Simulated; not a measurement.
A periodic model of amorphous Al56O84 on silicon (001): Atoms 1 to 72 are the crystal's; the lateral cell is the crystal's, and c was relaxed. No test for moments was run.

```
CELL_PARAMETERS angstrom
     11.60362     0.00000     0.00000
      0.00000    11.60362     0.00000
      0.00000     0.00000    23.47849
ATOMIC_POSITIONS crystal
  Si 0.16151 0.13955 0.00883
  Si 0.19388 0.49490 0.01496
  Si 0.11955 0.81594 0.03033
  Si 0.51661 0.18151 0.00286
  Si 0.56010 0.49574 0.03694
  Si 0.55414 0.78682 0.99235
  Si 0.88037 0.15218 0.02294
  Si 0.77122 0.49276 0.02896
  Si 0.91152 0.82997 0.02147
  Si 0.18936 0.98485 0.07098
  Si 0.17053 0.31694 0.05983
  Si 0.17387 0.64967 0.07876
  Si 0.53672 0.01697 0.06638
  Si 0.50683 0.32128 0.07501
  Si 0.50098 0.67038 0.07274
  Si 0.84988 0.98697 0.07654
  Si 0.83925 0.32144 0.07084
  Si 0.83880 0.66366 0.06892
  Si 0.01972 0.99356 0.13104
  Si 0.00893 0.31669 0.12583
  Si 0.00115 0.64417 0.13098
  Si 0.36269 0.99037 0.12263
  Si 0.33359 0.31600 0.12438
  Si 0.34031 0.65456 0.13260
  Si 0.68470 0.00042 0.13461
  Si 0.67671 0.31293 0.13204
  Si 0.67278 0.66760 0.12858
  Si 0.00719 0.15553 0.18984
  Si 0.00177 0.47733 0.18715
  Si 0.01072 0.82097 0.18362
  Si 0.34955 0.15357 0.18424
  Si 0.33984 0.48010 0.18301
  Si 0.34947 0.82637 0.18340
  Si 0.68171 0.15860 0.19647
  Si 0.67669 0.49021 0.18314
  Si 0.67623 0.82945 0.18901
  Si 0.18024 0.15640 0.24025
  Si 0.17316 0.48032 0.23862
  Si 0.18030 0.82918 0.23753
  Si 0.50911 0.15688 0.24919
  Si 0.50818 0.48339 0.23863
  Si 0.50895 0.82182 0.24482
  Si 0.84446 0.15064 0.25580
  Si 0.83669 0.47738 0.24758
  Si 0.84565 0.82350 0.24360
  Si 0.17539 0.99343 0.29786
  Si 0.17081 0.31908 0.29895
  Si 0.18104 0.65441 0.28683
  Si 0.50368 0.98466 0.30429
  Si 0.50825 0.32948 0.30397
  Si 0.52059 0.64717 0.29578
  Si 0.83640 0.97516 0.30995
  Si 0.82974 0.31723 0.31487
  Si 0.85172 0.65357 0.29868
  Si 0.01521 0.98730 0.35847
  Si 0.01204 0.32883 0.36261
  Si 0.02660 0.65375 0.34960
  Si 0.33641 0.00139 0.36020
  Si 0.33520 0.33441 0.35586
  Si 0.34459 0.65610 0.34578
  Si 0.65847 0.92445 0.35962
  Si 0.65366 0.31831 0.37600
  Si 0.68764 0.63088 0.35530
  Si 0.99738 0.15506 0.41513
  Si 0.06059 0.49944 0.41226
  Si 0.07727 0.81777 0.40253
  Si 0.36301 0.17402 0.41464
  Si 0.27362 0.50327 0.40335
  Si 0.28126 0.81949 0.39475
  Si 0.55915 0.18606 0.44277
  Si 0.68626 0.48633 0.43004
  Si 0.61030 0.75572 0.42002
  Al 0.42996 0.66734 0.46797
  Al 0.77978 0.87281 0.90398
  Al 0.64989 0.61494 0.94954
  Al 0.13807 0.44415 0.71843
  Al 0.29748 0.88431 0.79756
  Al 0.67478 0.58065 0.81610
  Al 0.86326 0.44915 0.75284
  Al 0.54310 0.79064 0.87201
  Al 0.53433 0.23792 0.54515
  Al 0.08677 0.00471 0.53534
  Al 0.72139 0.83906 0.77910
  Al 0.92661 0.13669 0.61648
  Al 0.32325 0.44614 0.53367
  Al 0.16062 0.76050 0.49521
  Al 0.31597 0.65574 0.82139
  Al 0.71856 0.21368 0.60146
  Al 0.30020 0.79766 0.91703
  Al 0.03150 0.04612 0.78159
  Al 0.00459 0.15304 0.91822
  Al 0.10636 0.65929 0.92437
  Al 0.32664 0.59850 0.67026
  Al 0.69720 0.31450 0.79753
  Al 0.71684 0.80859 0.64136
  Al 0.91738 0.68460 0.82005
  Al 0.06385 0.38448 0.93300
  Al 0.45410 0.43133 0.62288
  Al 0.40896 0.17911 0.87804
  Al 0.14920 0.31098 0.60749
  Al 0.83915 0.84803 0.53545
  Al 0.54154 0.81337 0.56036
  Al 0.18650 0.04625 0.86615
  Al 0.65845 0.04734 0.82189
  Al 0.83991 0.06513 0.49540
  Al 0.11776 0.72026 0.72784
  Al 0.64359 0.38946 0.93213
  Al 0.51849 0.39456 0.71706
  Al 0.41939 0.83127 0.67501
  Al 0.72759 0.15310 0.91485
  Al 0.98339 0.58928 0.50406
  Al 0.78469 0.42663 0.52528
  Al 0.59927 0.98082 0.46461
  Al 0.47299 0.05570 0.75889
  Al 0.08861 0.32966 0.81597
  Al 0.77454 0.04057 0.72479
  Al 0.70931 0.66033 0.50692
  Al 0.23906 0.19635 0.76248
  Al 0.73097 0.51962 0.63285
  Al 0.58819 0.63006 0.71138
  Al 0.22174 0.19472 0.49169
  Al 0.97554 0.91390 0.65898
  Al 0.31013 0.44271 0.89677
  Al 0.37245 0.01469 0.56068
  Al 0.49434 0.42024 0.82687
  Al 0.38044 0.19287 0.65380
  Al 0.94077 0.40811 0.61900
  Al 0.21159 0.84724 0.61933
  O  0.99692 0.28755 0.87825
  O  0.03153 0.02660 0.61054
  O  0.56887 0.51421 0.76776
  O  0.80084 0.13850 0.66273
  O  0.00274 0.26370 0.60663
  O  0.37654 0.51949 0.83576
  O  0.83099 0.14663 0.55755
  O  0.66007 0.70185 0.76872
  O  0.30210 0.47812 0.96953
  O  0.60738 0.64197 0.87626
  O  0.94836 0.99903 0.72141
  O  0.21578 0.32860 0.53673
  O  0.86921 0.70270 0.50667
  O  0.82494 0.55918 0.80477
  O  0.44299 0.79169 0.94388
  O  0.01652 0.12428 0.00113
  O  0.94754 0.95535 0.51061
  O  0.70870 0.19935 0.84509
  O  0.27470 0.92316 0.87556
  O  0.64323 0.42115 0.85735
  O  0.61846 0.07672 0.74152
  O  0.54028 0.30710 0.77755
  O  0.19064 0.58689 0.71122
  O  0.78193 0.35964 0.60011
  O  0.33361 0.94336 0.62525
  O  0.08229 0.53156 0.96820
  O  0.17814 0.98860 0.78559
  O  0.40301 0.91894 0.74184
  O  0.86275 0.85722 0.61450
  O  0.63290 0.24162 0.95741
  O  0.23580 0.06704 0.53518
  O  0.81911 0.80157 0.83788
  O  0.49614 0.08890 0.83404
  O  0.48824 0.93983 0.52262
  O  0.21824 0.35062 0.76473
  O  0.27611 0.16345 0.83872
  O  0.08199 0.19069 0.77335
  O  0.15294 0.86523 0.55103
  O  0.99466 0.65648 0.87958
  O  0.93208 0.47363 0.54857
  O  0.60562 0.89286 0.82236
  O  0.58937 0.48541 0.66027
  O  0.49235 0.29470 0.65947
  O  0.09114 0.43144 0.64624
  O  0.57315 0.91303 0.02155
  O  0.88724 0.85475 0.95371
  O  0.40734 0.77318 0.83643
  O  0.07635 0.14106 0.47778
  O  0.45766 0.37460 0.55159
  O  0.86003 0.48217 0.67668
  O  0.71229 0.54714 0.55912
  O  0.42198 0.33413 0.88086
  O  0.24260 0.66236 0.88825
  O  0.34092 0.52767 0.47022
  O  0.73502 0.95687 0.49995
  O  0.64707 0.81694 0.93159
  O  0.55264 0.84679 0.63506
  O  0.02695 0.04872 0.86136
  O  0.30658 0.77002 0.46548
  O  0.09972 0.82700 0.67083
  O  0.86264 0.15045 0.43666
  O  0.16776 0.78864 0.96156
  O  0.01367 0.42662 0.76622
  O  0.43190 0.14391 0.58517
  O  0.98293 0.71407 0.75589
  O  0.33180 0.51938 0.59990
  O  0.44901 0.68538 0.70467
  O  0.74231 0.88787 0.70687
  O  0.11682 0.63604 0.52819
  O  0.76194 0.48579 0.95313
  O  0.42606 0.14729 0.95200
  O  0.38759 0.46469 0.69643
  O  0.23804 0.23568 0.65153
  O  0.54350 0.48821 0.96215
  O  0.36631 0.14433 0.72670
  O  0.70561 0.66218 0.66254
  O  0.85667 0.16556 0.95007
  O  0.69466 0.78330 0.56062
  O  0.16931 0.12251 0.93652
  O  0.22993 0.75133 0.77787
  O  0.16784 0.40889 0.87492
  O  0.72132 0.01218 0.89453
  O  0.30126 0.73942 0.64221
  O  0.48374 0.68518 0.53688
```

Computed with PBE, scalar-relativistic without spin-orbit coupling (plane waves to 420 eV, PAW).

The film was packed at random, melted and quenched on the CHGNet potential while the crystal's atoms were held, annealed with the faces free, and all was then relaxed with DFT. O atoms were pushed apart under 1.9 Å during the dynamics, to hinder bonds among them. The hot cell started wider than the set density and was brought back towards it in steps. It is the lowest in DFT energy of 8 quenches. It is a model cell: composition and starting density were chosen by hand. No dispersion term was used.

Cut-offs for bonds: Si-Si 2.60 Å, Si-Al 2.55 Å, Si-O 2.12 Å, Al-Al 2.66 Å, Al-O 2.40 Å, O-O 1.58 Å. Two cations that share two anions don't count as bonded, nor two that share one unless they lie closer than Si-Si 2.38 Å, Si-Al 2.48 Å, Al-Al 2.59 Å.

**Question.** Which bonds join crystal and film, and how many per nm² of interface (two interfaces a cell)?

**Answer.** Si-O: 20 (7.4 per nm²), Si-Al: 4 (1.5 per nm²).

**Question.** Give the coordination and bond lengths of the film's atoms.

**Answer.** 
| Quantity | Value |
|---|---|
| Mean coordination of Al by anions | 4.09 (2 with 2, 10 with 3, 25 with 4, 19 with 5); 6 close contacts or bonds to cations besides |
| Mean coordination of O | 2.96 (10 with 2, 67 with 3, 7 with 4) |
| Mean Al-O bond | 1.842 Å (spread 0.090 Å, 229 counted) |
| Mean Al-Al close contact | 2.529 Å (spread 0.000 Å, 1 counted) |
| Bond angle at Al | mean 107.0°, spread 21.1° |
| Bond angle at O | mean 115.5°, spread 19.8° |

**Question.** How many Si atoms have 0, 1, 2, 3 and 4 or more oxygen neighbours?

**Answer.** 0: 59, 1: 7, 2: 5, 3: 1.
